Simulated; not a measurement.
Start from SrTe in the rock salt structure (space group Fm-3m, No. 225; a = 6.6067 Å).

Levels (PAW): PBEsol (420 eV, without spin-orbit coupling); r2SCAN (500 eV, without spin-orbit coupling); HSE06 (420 eV, scalar-relativistic without spin-orbit coupling).

One geometry, relaxed with PBEsol, under each level:

Notes on the quantities. hole mass: degenerate bands, along [100].

```csv
level,band gap,lowest conduction level above the VBM at special points,electron mass,hole mass,pressure
PBEsol,1.57 eV,X 1.57 eV; U 2.71 eV; K 2.71 eV; Γ 2.82 eV,"1.3 mₑ along k, 0.24 mₑ across (at X)","0.14, 0.85, 0.85 mₑ (at Γ)",0.00 GPa
r2SCAN,2.06 eV,X 2.06 eV; U 3.24 eV; K 3.24 eV; Γ 3.73 eV,"1.2 mₑ along k, 0.25 mₑ across (at X)","0.17, 0.91, 0.91 mₑ (at Γ)",1.72 GPa
HSE06,(withheld),(withheld),–,–,–
```

Question: Give the withheld HSE06 results.

Answer: 
- HSE06, band gap: 2.37 eV
- HSE06, lowest conduction level above the VBM at special points: X 2.37 eV; U 3.58 eV; K 3.58 eV; Γ 3.82 eV

Single points use the geometry relaxed with PBEsol. Their cutoffs differ, which shifts pressures a little. The hybrid gap comes from the SCF mesh plus the semilocal run's edge points and a few special points and is an upper bound. With Te present, leaving out spin-orbit coupling can change the band edges. Masses are band curvatures over ±0.01 Å⁻¹ around the edge. Along k means along the line from Γ to the band edge. Stability against distortions was not tested.
